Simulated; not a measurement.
Start of a relaxation of (HgS)7/(CuI)7 zinc blende (110) superlattice on HgS (HgS held in this type, which need not be the stable form):

```yaml
crystal:
  lattice:
    - [4.23747, 0.00000, 0.00000]
    - [0.00000, 5.98996, 0.00000]
    - [0.00000, 0.00000, 29.95596]
  atoms:
    - { symbol: Hg, position: [0.00000, 0.00000, 0.00000] }
    - { symbol: S, position: [0.50000, 0.25000, 0.00000] }
    - { symbol: Hg, position: [0.50000, 0.50000, 0.07073] }
    - { symbol: S, position: [0.00000, 0.75000, 0.07073] }
    - { symbol: Hg, position: [0.00000, 0.00000, 0.14146] }
    - { symbol: S, position: [0.50000, 0.25000, 0.14146] }
    - { symbol: Hg, position: [0.50000, 0.50000, 0.21219] }
    - { symbol: S, position: [0.00000, 0.75000, 0.21219] }
    - { symbol: Hg, position: [0.00000, 0.00000, 0.28291] }
    - { symbol: S, position: [0.50000, 0.25000, 0.28291] }
    - { symbol: Hg, position: [0.50000, 0.50000, 0.35364] }
    - { symbol: S, position: [0.00000, 0.75000, 0.35364] }
    - { symbol: Hg, position: [0.00000, 0.00000, 0.42437] }
    - { symbol: S, position: [0.50000, 0.25000, 0.42437] }
    - { symbol: Cu, position: [0.50000, 0.50000, 0.49580] }
    - { symbol: I, position: [0.00000, 0.75000, 0.49580] }
    - { symbol: Cu, position: [0.00000, 0.00000, 0.56793] }
    - { symbol: I, position: [0.50000, 0.25000, 0.56793] }
    - { symbol: Cu, position: [0.50000, 0.50000, 0.64006] }
    - { symbol: I, position: [0.00000, 0.75000, 0.64006] }
    - { symbol: Cu, position: [0.00000, 0.00000, 0.71219] }
    - { symbol: I, position: [0.50000, 0.25000, 0.71219] }
    - { symbol: Cu, position: [0.50000, 0.50000, 0.78431] }
    - { symbol: I, position: [0.00000, 0.75000, 0.78431] }
    - { symbol: Cu, position: [0.00000, 0.00000, 0.85644] }
    - { symbol: I, position: [0.50000, 0.25000, 0.85644] }
    - { symbol: Cu, position: [0.50000, 0.50000, 0.92857] }
    - { symbol: I, position: [0.00000, 0.75000, 0.92857] }
```

Calculation: PBE (plane waves to 420 eV, PAW). Spin–orbit coupling is left out. Its k-point mesh 7×5×1, Fermi–Dirac width 0.01 eV.

Held fixed: cell quantities a, b, angles; free forces relaxed under 0.02 eV/Å.

**Question.** What does it relax into, and how much energy is released?

**Answer.** The energy falls by 1.241 eV, and the end has space group Pmm2, which the start had and the run cannot lower.

```yaml
crystal:
  lattice:
    - [4.23747, 0.00000, 0.00000]
    - [0.00000, 5.98996, 0.00000]
    - [0.00000, 0.00000, 30.13565]
  atoms:
    - { symbol: Hg, position: [0.00000, 0.04634, 0.01040] }
    - { symbol: S, position: [0.50000, 0.27472, 0.99656] }
    - { symbol: Hg, position: [0.50000, 0.51327, 0.06861] }
    - { symbol: S, position: [0.00000, 0.76307, 0.07287] }
    - { symbol: Hg, position: [0.00000, 0.01877, 0.14360] }
    - { symbol: S, position: [0.50000, 0.26767, 0.14084] }
    - { symbol: Hg, position: [0.50000, 0.51081, 0.21219] }
    - { symbol: S, position: [0.00000, 0.76235, 0.21219] }
    - { symbol: Hg, position: [0.00000, 0.01877, 0.28077] }
    - { symbol: S, position: [0.50000, 0.26767, 0.28353] }
    - { symbol: Hg, position: [0.50000, 0.51327, 0.35576] }
    - { symbol: S, position: [0.00000, 0.76307, 0.35150] }
    - { symbol: Hg, position: [0.00000, 0.04634, 0.41397] }
    - { symbol: S, position: [0.50000, 0.27472, 0.42781] }
    - { symbol: Cu, position: [0.50000, 0.46819, 0.49097] }
    - { symbol: I, position: [0.00000, 0.73021, 0.49724] }
    - { symbol: Cu, position: [0.00000, 0.97837, 0.56823] }
    - { symbol: I, position: [0.50000, 0.23527, 0.56705] }
    - { symbol: Cu, position: [0.50000, 0.47714, 0.63939] }
    - { symbol: I, position: [0.00000, 0.73366, 0.64030] }
    - { symbol: Cu, position: [0.00000, 0.97873, 0.71219] }
    - { symbol: I, position: [0.50000, 0.23471, 0.71219] }
    - { symbol: Cu, position: [0.50000, 0.47714, 0.78498] }
    - { symbol: I, position: [0.00000, 0.73366, 0.78407] }
    - { symbol: Cu, position: [0.00000, 0.97837, 0.85614] }
    - { symbol: I, position: [0.50000, 0.23527, 0.85732] }
    - { symbol: Cu, position: [0.50000, 0.46819, 0.93340] }
    - { symbol: I, position: [0.00000, 0.73021, 0.92714] }
```
